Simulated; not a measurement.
Base system: CoO in the wurtzite structure (space group P6_3mc, No. 186; antiferromagnetic (moments cancel)).

```
CoO
1.0
    3.22563     0.00000     0.00000
   -1.61282     2.79348     0.00000
    0.00000     0.00000     5.22484
Co O
2 2
Direct
  0.00000   0.00000   0.00156
  0.33333   0.66667   0.50156
  0.00000   0.00000   0.37344
  0.33333   0.66667   0.87344
```

Computed with PBEsol+U (U_eff on d states: Co 3.32 eV), PAW, 420 eV (no SOC).

Before the change:

The space group is P6_3mc (No. 186) and the lattice parameter a comes out as 3.226 Å.

The change: spin polarisation is switched off and the cell is relaxed again.

### Question
What does the calculation give for the energy relative to the base after the change?

### Answer
The energy increases by 0.76 eV/atom (to 0.01 eV only: unlike meshes or grids).

### Question
Estimate the effect on the space group.

### Answer
The space group (of the atoms, moments ignored) remains P6_3mc (No. 186).

### Question
Predict the new lattice parameter a.

### Answer
The lattice parameter a shrinks by 0.525 Å, from 3.226 Å to 2.701 Å.

Other magnetic orders were not ruled out. Each relaxation kept the symmetry of its starting cell; stability was not tested.
